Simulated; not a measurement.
Calculations: r2SCAN (PAW, scalar-relativistic without spin-orbit coupling).

One of the cells below gave these results:

- Pressure (mean of the normal stresses, compression positive): 0.00 GPa
- Band gap: 0.99 eV
- Gap character: direct at Γ
- Electron mass (principal values): 0.073 mₑ (at Γ)

Cell A:

```xyz
2
Lattice="0.0000 2.9387 2.9387 2.9535 -0.0148 2.9535 2.9535 2.9535 -0.0148" Properties=species:S:1:pos:R:3 pbc="T T T"
P      4.4254     4.4081     4.4081
In     0.0049     0.0000     0.0000
```

Cell B:

```xyz
2
Lattice="-0.0470 2.9535 2.9535 2.9535 -0.0470 2.9535 2.9065 2.9065 0.0000" Properties=species:S:1:pos:R:3 pbc="T T T"
P      4.3598     4.3598     4.4147
In     0.0000     0.0000     0.0155
```

Cell C:

```xyz
2
Lattice="4.1059 0.0000 0.0000 2.0529 3.5558 0.0000 2.0529 -1.1853 3.4448" Properties=species:S:1:pos:R:3 pbc="T T T"
P      4.1059     2.3705     0.8771
In     0.0000     0.0000    -0.0159
```

Task: Which cell is it?

Result: Cell A, which is InP in the zinc blende structure (space group F-43m, No. 216) after the change tensor shear ε_yz = −0.50 %. The others: cell B has pressure 0.01 GPa and band gap 0.90 eV; cell C has pressure 1.74 GPa and band gap 1.08 eV.

The change is an imposed strain. Effective masses come from finite differences of ±0.01 Å⁻¹. One number stands for values within 4 % of each other. Whether these cells are dynamically stable was not tested. Labels are those of the standard path for the cell's own space group.
